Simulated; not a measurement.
H on the 1x1 (110) surface of zinc-blende GaAs (cut with top plane As + Ga), one in a 2x1 cell, energies for each (46.7 Å²). Energies are against ½ H2(g), without zero-point or thermal terms; each row is named by its start.

All values below come from PBE (plane waves to 420 eV, PAW).

Slab: 21 atoms, 8.6 Å thick at the start under the adsorbate (thin: gaps and levels are the slab's own); k 3x4x1, smearing 0.01 eV, dipole-corrected; 8 atoms held, the rest relaxed; each run with such symmetry as its start has; spin-polarised, no spin-orbit, no U, no dispersion correction.

A negative adsorption energy means that the adsorbate is more stable on the surface than in its reference. Heights count from the host atoms within 0.3 Å of the top one. Moments of ungapped slabs depend on the mesh. The starts at top As and at the hollow As-As-Ga-Ga ended with H bonded alike to As, but the latter without a moment and higher in energy: it's an unpolarised state above the spin-polarised one, and its vacuum step belongs to that state. A mirror plane was held in all runs but the one from the bridge, which ended lowest.

```json
[
 {"starting site": "top As", "E_ads (eV)": "0.78", "height (Å)": "0.75", "nearest host atom (Å)": "As 1.53", "bonded to": "As", "change of the vacuum step (eV)": "…", "lateral drift (Å)": "0.6", "moment (μB)": "0.6"},
 {"starting site": "top Ga", "E_ads (eV)": "…", "height (Å)": "1.18", "nearest host atom (Å)": "Ga 1.57", "bonded to": "Ga", "change of the vacuum step (eV)": "0.49", "lateral drift (Å)": "1.4", "moment (μB)": "0.8"},
 {"starting site": "hollow As-As-Ga-Ga", "E_ads (eV)": "0.81", "height (Å)": "0.75", "nearest host atom (Å)": "As 1.53", "bonded to": "As", "change of the vacuum step (eV)": "…", "lateral drift (Å)": "2.0", "moment (μB)": "0.0"},
 {"starting site": "hollow beside As (the adsorbate ended below the top plane of the host)", "E_ads (eV)": "1.27", "height (Å)": "-1.51", "nearest host atom (Å)": "As 1.55", "bonded to": "As", "change of the vacuum step (eV)": "-0.59", "lateral drift (Å)": "0.1", "moment (μB)": "0.0"},
 {"starting site": "bridge As-Ga (span 5.0 Å)", "E_ads (eV)": "0.66", "height (Å)": "…", "nearest host atom (Å)": "As 1.53", "bonded to": "As", "change of the vacuum step (eV)": "-0.34", "lateral drift (Å)": "2.0", "moment (μB)": "0.7"}
]
```

Q: Complete the blanks.

A: 
- top As, change of the vacuum step (eV): -0.57
- top Ga, E_ads (eV): 0.83
- hollow As-As-Ga-Ga, change of the vacuum step (eV): -0.72
- bridge As-Ga (span 5.0 Å), height (Å): 0.87
